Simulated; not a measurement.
## LiFeAs, response to strain

The parent structure is LiFeAs (space group P4/nmm, No. 129; a = 3.728 Å, c = 6.055 Å; weakly magnetic (sensitive to the mesh)). Axes: x, y, z lie along a, b, c of the conventional cell.

Strains are applied to the cell and any free atomic positions relax; under biaxial strain the out-of-plane vector relaxes too; under stress the whole cell relaxes.

All numbers come from PBEsol (PAW; 420 eV plane waves; spin-orbit coupling left out).

Notes on the quantities. pressure: mean of the normal stresses, compression positive.

```json
[
 {"change": "base", "pressure": "0.0 GPa", "volume per atom": "14.03 Å³", "magnetic state": "weakly magnetic (sensitive to the mesh)"},
 {"change": "biaxial strain −1.78 %, plane normal [001], relaxed out of plane", "pressure": "(withheld)", "volume per atom": "13.70 Å³", "magnetic state": "ferromagnetic"},
 {"change": "biaxial strain +0.62 %, plane normal [001], relaxed out of plane", "pressure": "(withheld)", "volume per atom": "14.15 Å³", "magnetic state": "weakly magnetic (sensitive to the mesh)"},
 {"change": "isotropic strain −0.21 %", "pressure": "(withheld)", "volume per atom": "13.94 Å³", "magnetic state": "weakly magnetic (sensitive to the mesh)"},
 {"change": "uniaxial stress, 2 GPa tension along z", "pressure": "–", "volume per atom": "(withheld)", "magnetic state": "ferromagnetic"}
]
```

Problem. Some entries are withheld; estimate them.

Solution. 
- biaxial strain −1.78 %, plane normal [001], relaxed out of plane, pressure: 2.2 GPa
- biaxial strain +0.62 %, plane normal [001], relaxed out of plane, pressure: -0.7 GPa
- isotropic strain −0.21 %, pressure: 0.5 GPa
- uniaxial stress, 2 GPa tension along z, volume per atom: 14.24 Å³

Other magnetic orders, which the real material may have, were not ruled out. Without a gap, meshes like the base's 13×13×8 leave anisotropic stresses uncertain by several tenths of a GPa, and small strain energies with them. Beyond what the load breaks, stability against distortions was not tested. Seeded moments were not kept for the base. All five runs are weakly ferromagnetic, with total moments of 0.5 to 0.7 μB per cell, so the differing labels of the magnetic state mark no transition under strain.
